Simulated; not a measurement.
# C, element substitutions

Base system: C in the diamond structure (space group Fd-3m, No. 227; a = 3.5716 Å).

Each row replaces one element on all its sites; cell and atoms are relaxed.

Computed with PBE, PAW, 420 eV (without spin-orbit coupling).

| case | shortest interatomic distance | density |
|---|---|---|
| base | 1.547 Å | 3.50 g/cm³ |
| C → Be | 2.121 Å | 1.02 g/cm³ |
| C → Au | 2.668 Å | 11.18 g/cm³ |
| C → Pd | 2.515 Å | 7.21 g/cm³ |

No phonon test of stability was made. As relaxed here, Be, Au and Pd are hypothetical phases, not in the database extracts checked. The final runs are not spin-polarised. Pd lies near a magnetic instability that expansion can trigger; it was not tested. Pd has a high density of states at the Fermi level and may be magnetic at this level.
